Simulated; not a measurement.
Band offsets of SrSnO3 less SrZrO3 at a (001) junction, both in the cubic perovskite type (SrZrO3 and SrSnO3 held in this type, which need not be the stable form; untilted and non-polar, as the cell's symmetry holds it, where a distortion can lie lower) on the lattice of SrZrO3, plain interfaces, from a 4/4 superlattice relaxed at PBE. Every level ran on that geometry; hybrids on coarser meshes.

Levels used, each named beside its values: PBE (plane waves to 420 eV, PAW); HSE06 (plane waves to 420 eV, PAW). Geometries and values that name no level are of the first. No spin–orbit coupling. Its k-point mesh 6×6×1, Fermi–Dirac width 0.01 eV. HSE06 ran on meshes of its own (5×5×5, 4×4×1); its edges and gaps are taken over the mesh and over extra points off it, mostly where PBE has its edges.

```csv
level,valence offset (eV),conduction offset (eV),alignment
PBE,-0.13,–,–
"HSE06 edges, PBE line-up",?,?,?
HSE06,?,?,–
```

Q: Complete the blanks.

A: 
- HSE06 edges, PBE line-up, valence offset (eV): -0.28
- HSE06 edges, PBE line-up, conduction offset (eV): -2.74
- HSE06 edges, PBE line-up, alignment: type II
- HSE06, valence offset (eV): -0.29
- HSE06, conduction offset (eV): -2.75

Against the last row, PBE's valence offset differs by +0.16 eV (PBE less that row).
